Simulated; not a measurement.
Starting geometry of a relaxation of a model of amorphous Ti20O43B2, as a machine-learned potential (CHGNet) left it. It is a model cell: composition and starting density were chosen by hand, and all elements were melted together.

```yaml
crystal:
  lattice:
    - [9.27690, 0.00000, 0.00000]
    - [0.00000, 9.27690, 0.00000]
    - [0.00000, 0.00000, 9.27690]
  atoms:
    - { symbol: Ti, position: [0.82467, 0.49618, 0.77845] }
    - { symbol: Ti, position: [0.80769, 0.59013, 0.17403] }
    - { symbol: Ti, position: [0.17632, 0.62337, 0.88607] }
    - { symbol: Ti, position: [0.96054, 0.26390, 0.06648] }
    - { symbol: Ti, position: [0.49047, 0.71846, 0.19273] }
    - { symbol: Ti, position: [0.86778, 0.97014, 0.58255] }
    - { symbol: Ti, position: [0.57426, 0.99796, 0.39690] }
    - { symbol: Ti, position: [0.56199, 0.21765, 0.68457] }
    - { symbol: Ti, position: [0.50102, 0.65294, 0.83214] }
    - { symbol: Ti, position: [0.28351, 0.18707, 0.16193] }
    - { symbol: Ti, position: [0.83644, 0.26414, 0.39692] }
    - { symbol: Ti, position: [0.10102, 0.71515, 0.21900] }
    - { symbol: Ti, position: [0.56737, 0.02592, 0.00744] }
    - { symbol: Ti, position: [0.66342, 0.60825, 0.47124] }
    - { symbol: Ti, position: [0.34359, 0.70054, 0.52918] }
    - { symbol: Ti, position: [0.30100, 0.92378, 0.86414] }
    - { symbol: Ti, position: [0.25932, 0.06130, 0.52215] }
    - { symbol: Ti, position: [0.92684, 0.90667, 0.96128] }
    - { symbol: Ti, position: [0.59697, 0.33872, 0.19841] }
    - { symbol: Ti, position: [0.03357, 0.55686, 0.52642] }
    - { symbol: O, position: [0.38335, 0.89098, 0.47582] }
    - { symbol: O, position: [0.90874, 0.37503, 0.91582] }
    - { symbol: O, position: [0.95851, 0.14656, 0.28275] }
    - { symbol: O, position: [0.30180, 0.73396, 0.17806] }
    - { symbol: O, position: [0.59239, 0.53576, 0.12650] }
    - { symbol: O, position: [0.66584, 0.15784, 0.31512] }
    - { symbol: O, position: [0.40216, 0.33370, 0.70020] }
    - { symbol: O, position: [0.79260, 0.14994, 0.56984] }
    - { symbol: O, position: [0.53389, 0.63803, 0.62836] }
    - { symbol: O, position: [0.22724, 0.25548, 0.52819] }
    - { symbol: O, position: [0.46097, 0.63214, 0.37673] }
    - { symbol: O, position: [0.20915, 0.07026, 0.30632] }
    - { symbol: O, position: [0.31721, 0.75227, 0.73734] }
    - { symbol: O, position: [0.99431, 0.08848, 0.98423] }
    - { symbol: O, position: [0.54460, 0.06363, 0.80569] }
    - { symbol: O, position: [0.04518, 0.99253, 0.47763] }
    - { symbol: O, position: [0.47797, 0.12891, 0.51922] }
    - { symbol: O, position: [0.69466, 0.36163, 0.71690] }
    - { symbol: O, position: [0.11475, 0.57975, 0.05999] }
    - { symbol: O, position: [0.36303, 0.53929, 0.90484] }
    - { symbol: O, position: [0.70364, 0.70904, 0.29552] }
    - { symbol: O, position: [0.48163, 0.81707, 0.95332] }
    - { symbol: O, position: [0.89481, 0.71921, 0.06038] }
    - { symbol: O, position: [0.40879, 0.30794, 0.24831] }
    - { symbol: O, position: [0.97344, 0.37512, 0.48847] }
    - { symbol: O, position: [0.70579, 0.88673, 0.50087] }
    - { symbol: O, position: [0.13883, 0.83131, 0.93041] }
    - { symbol: O, position: [0.82257, 0.36932, 0.19115] }
    - { symbol: O, position: [0.03786, 0.56985, 0.74669] }
    - { symbol: O, position: [0.89264, 0.90672, 0.76370] }
    - { symbol: O, position: [0.52585, 0.92561, 0.21335] }
    - { symbol: O, position: [0.02899, 0.90103, 0.22458] }
    - { symbol: O, position: [0.23708, 0.03188, 0.71543] }
    - { symbol: O, position: [0.83553, 0.60935, 0.58290] }
    - { symbol: O, position: [0.96031, 0.59311, 0.31205] }
    - { symbol: O, position: [0.74554, 0.96032, 0.02065] }
    - { symbol: O, position: [0.14747, 0.30673, 0.10202] }
    - { symbol: O, position: [0.69849, 0.61166, 0.86654] }
    - { symbol: O, position: [0.16022, 0.69990, 0.43213] }
    - { symbol: O, position: [0.67425, 0.42225, 0.40857] }
    - { symbol: O, position: [0.24673, 0.50264, 0.57902] }
    - { symbol: O, position: [0.59204, 0.22268, 0.04171] }
    - { symbol: O, position: [0.33946, 0.06049, 0.01509] }
    - { symbol: B, position: [0.29275, 0.36289, 0.60433] }
    - { symbol: B, position: [0.05386, 0.02454, 0.31734] }
```

Computed with PBE, scalar-relativistic without spin-orbit coupling (plane waves to 420 eV, PAW). Sampling: the zone centre alone; Fermi-Dirac width 0.02 eV; no spin polarisation. The cell may change its shape at fixed volume.

Bonds are counted up to Ti-Ti 3.12 Å, Ti-O 2.42 Å, Ti-B 2.49 Å, O-O 1.58 Å, O-B 1.80 Å, B-B 1.97 Å. Two cations that share two anions don't count as bonded, nor two that share one unless they lie closer than Ti-Ti 3.04 Å, Ti-B 2.42 Å, B-B 1.80 Å.

Task: What does the relaxation do?

Result: The energy falls by 19 meV/atom in 35 steps, and the largest force component goes from 0.44 to 0.019 eV/Å. The run converged. Stress components of up to 2.7 GPa stay. Mean coordination at one set of cut-offs (metal atoms count anions alone where O, N, F or Cl are present): Ti 5.25 to 5.30, O 2.60 to 2.63, B 3.50 to 3.50.

Task: How do the atoms move (Å, apart from the cell's own change and a common shift)?

Result: 
| atom | dx | dy | dz |
|---|---|---|---|
| O35 | 0.30 | 0.62 | -0.20 |
| O41 | 0.14 | -0.56 | 0.41 |
| Ti8 | 0.24 | 0.24 | -0.58 |
| O62 | -0.63 | 0.00 | 0.18 |
| O42 | -0.06 | 0.37 | -0.53 |
| Ti14 | -0.06 | -0.51 | 0.37 |
| O27 | 0.22 | 0.24 | -0.53 |
| Ti5 | 0.21 | -0.34 | 0.45 |
| O43 | -0.50 | 0.28 | 0.14 |
| O51 | 0.24 | -0.47 | 0.22 |
| Ti13 | -0.19 | 0.24 | -0.47 |
| O38 | 0.08 | 0.38 | -0.38 |
| O60 | -0.17 | -0.48 | 0.10 |
| O39 | -0.43 | 0.06 | 0.21 |
| O31 | -0.04 | -0.29 | 0.36 |
| O22 | -0.35 | -0.23 | 0.04 |
| O56 | -0.19 | 0.34 | -0.10 |
| O49 | -0.11 | -0.04 | 0.38 |
| O57 | 0.12 | -0.02 | -0.38 |
| O24 | 0.20 | -0.32 | -0.01 |
| Ti10 | 0.24 | 0.16 | -0.21 |
| O33 | -0.31 | -0.07 | 0.08 |
| O52 | 0.30 | 0.02 | 0.09 |
| O44 | -0.14 | 0.23 | 0.15 |
| Ti12 | 0.26 | 0.07 | 0.12 |
| O46 | 0.25 | 0.04 | -0.15 |
| O32 | 0.25 | 0.13 | -0.09 |
| O47 | -0.22 | -0.10 | 0.17 |
| O26 | 0.04 | -0.13 | -0.24 |
| O25 | 0.18 | -0.07 | 0.19 |
| Ti16 | -0.27 | 0.00 | 0.00 |
| Ti3 | -0.15 | -0.04 | 0.20 |
| O61 | -0.24 | -0.02 | 0.08 |
| Ti18 | -0.24 | 0.06 | -0.04 |
| B65 | 0.23 | 0.03 | -0.06 |
| Ti15 | -0.06 | 0.08 | 0.22 |
| Ti2 | 0.22 | -0.04 | 0.06 |
| O23 | 0.16 | -0.03 | -0.15 |
| O29 | -0.02 | 0.16 | 0.16 |
| Ti19 | -0.11 | -0.09 | 0.17 |
| Ti11 | 0.16 | -0.02 | -0.15 |
| Ti7 | 0.12 | -0.14 | -0.10 |
| O55 | 0.18 | 0.04 | 0.08 |
| O63 | -0.13 | -0.07 | -0.13 |
| O40 | -0.06 | 0.07 | 0.16 |
| B64 | -0.02 | 0.08 | -0.16 |
| Ti9 | -0.06 | 0.14 | 0.07 |
| Ti20 | -0.06 | 0.00 | -0.15 |
| Ti4 | 0.07 | -0.14 | -0.05 |
| O48 | 0.15 | -0.02 | 0.06 |
| O59 | 0.03 | 0.13 | 0.08 |
| Ti1 | -0.01 | 0.02 | 0.16 |
| O37 | 0.03 | -0.06 | -0.13 |
| O36 | 0.12 | 0.06 | -0.06 |
| Ti17 | 0.11 | 0.09 | -0.04 |
| O58 | -0.11 | 0.00 | 0.09 |
| O45 | -0.02 | -0.02 | -0.13 |
| O54 | 0.10 | 0.04 | 0.07 |
| O21 | 0.08 | -0.04 | 0.09 |
| O53 | -0.07 | -0.05 | -0.07 |
| O28 | 0.03 | 0.00 | -0.11 |
| Ti6 | 0.08 | 0.02 | -0.03 |
| O50 | -0.08 | 0.01 | -0.01 |
| O34 | 0.02 | -0.07 | -0.02 |
| O30 | 0.00 | 0.01 | 0.05 |
